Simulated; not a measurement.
Start from GaSe in the beta-GaS type structure (space group P6_3/mmc, No. 194; a = 3.769 Å, c = 15.964 Å; layered, stacked along the Cartesian z axis). Axes: x lies along a and z along c of the hexagonal cell.

All numbers come from PBE-D3(BJ), no spin-orbit coupling, earlier PAW set.

Perturbation: uniaxial strain ε_yy = −0.83 %, all other strain components held at zero, atoms relaxed at fixed cell.

Q: Predict the stress tensor and what it implies for the stiffness.

A: Stress of the strained cell less that of the base (GPa, compression positive):
```
   0.21    0.00    0.00
   0.00    0.78    0.00
   0.00    0.00    0.07
```

Then −Δσ_ii/ε with ε = -0.0083 gives relaxed-ion elastic constants: C22 ≈ 94 GPa.

No phonon test of stability was made.
